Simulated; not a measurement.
Consider BeSe in the zinc blende structure (space group F-43m, No. 216; a = 5.178 Å). Axes: x, y, z lie along the cube axes.

Calculations: PBE/PAW, no spin-orbit coupling.

For the base:

The shortest interatomic distance comes out as 2.242 Å and the valley order comes out as X along ⟨100⟩ 2.67 eV; Γ 4.22 eV.

It is then changed as follows: the cell is stretched by 1.00 % along z with no lateral relaxation, atoms relaxed at fixed cell.

### Question
What does the calculation give for the energy relative to the base, shortest interatomic distance, stress and valley order after the change?

### Answer
The energy goes up by 0.7 meV/atom; the shortest interatomic distance rises by 0.007 Å (2.242 Å → 2.249 Å); the stress (xx, yy, zz, yz, xz, xy; compression positive) is (-0.46, -0.46, -1.25, 0.00, 0.00, 0.00) GPa; the valley order (the lowest conduction-band minima on the path, energy above the VBM, named in the base's zone) goes from X along ⟨100⟩ 2.67 eV; Γ 4.22 eV to X along [010] 2.66 eV; X along [001] 2.72 eV; Γ 4.13 eV.

The levels and masses belong to the bands next to the band gap. The cells carry an imposed strain or load. Whether these cells are dynamically stable was not tested.
